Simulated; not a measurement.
Here is the system:

A slab with vacuum along the third vector:

```xyz
15
Lattice="2.9050 0.0000 0.0000 0.0000 4.4874 0.0000 0.0000 0.0000 27.0000" Properties=species:S:1:pos:R:3 pbc="T T T"
O      0.0000     2.8547     8.0318
Ge     1.4525     2.3261     9.0244
O      0.0000     1.2264     9.8000
O      1.4525     3.5544    10.4279
Ge     0.0000     0.0056    11.2512
O      1.4525     0.8683    12.1100
O      0.0000     3.1162    12.6428
Ge     1.4525     2.2437    13.5000
O      0.0000     1.3712    14.3572
O      1.4525     3.6191    14.8900
Ge     0.0000    -0.0056    15.7488
O      1.4525     0.9330    16.5721
O      0.0000     3.2610    17.2000
Ge     1.4525     2.1613    17.9756
O      0.0000     1.6327    18.9682
```

Slab: 15 atoms, Ge5O10, 10.7 Å thick at the start; k 9x6x1, smearing 0.025 eV, dipole-corrected; all atoms relaxed; start symmetry kept, larger cells not searched; no spin, no spin-orbit, no U.

Problem. Predict the electron affinity (the ionisation potential less the bulk band gap) from PBE run with an electronic-structure code.

Solution. 6.88 eV

Problem. Give the ionisation potential (bulk valence edge below the top vacuum level) at the level PBE.

Solution. 8.10 eV

Problem. Give the surface energy (mean of both faces) at the level PBE.

Solution. 48 meV/Å²
